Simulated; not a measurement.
Start from IrO2 in the rutile structure (space group P4_2/mnm, No. 136; a = 4.5293 Å, c = 3.1798 Å). Axes: x, y, z lie along a, b, c of the conventional cell.

(Cell as relaxed with PBE.)

Levels (PAW): PBE (420 eV, no spin-orbit coupling); r2SCAN (500 eV, no spin-orbit coupling).

Each level relaxes its own structure.

```json
[
 {"base": "volume per atom", "PBE": "10.87 Å³", "r2SCAN": "10.61 Å³"},
 {"base": "lattice parameter a", "PBE": "452.9 pm", "r2SCAN": "448.8 pm"},
 {"base": "band gap", "PBE": "zero", "r2SCAN": "zero"}
]
```

It is then changed as follows: the symmetric strain tensor [0.0038 0.0096 -0.0027; 0.0096 -0.0048 -0.0145; -0.0027 -0.0145 -0.0176], atoms relaxed at fixed cell.

```tsv
quantity	PBE	r2SCAN
shortest interatomic distance	194.8 pm	___
energy relative to the base (free energy F)	+13 meV/atom	___
pressure (mean of the normal stresses, compression positive)	6.5 GPa	___
```

Q: Predict the r2SCAN column.

A: 
- shortest interatomic distance, r2SCAN: 193.2 pm
- energy relative to the base (free energy F), r2SCAN: +14 meV/atom
- pressure (mean of the normal stresses, compression positive), r2SCAN: 7.2 GPa

PBE's shortest interatomic distance lies 1.70 pm above r2SCAN's (0.9 %); PBE's energy relative to the base lies 0.8 meV/atom below r2SCAN's; PBE's pressure lies 0.7 GPa below r2SCAN's. Neither level is exact; r2SCAN is the comparison here, not a measurement.

Without a gap, meshes like the base's 10×10×15 leave anisotropic stresses uncertain by several tenths of a GPa, and small strain energies with them. Stability against distortions was not tested. No Hubbard U is applied, and correlation can decide whether such a compound is a metal. All final runs are without spin polarisation.
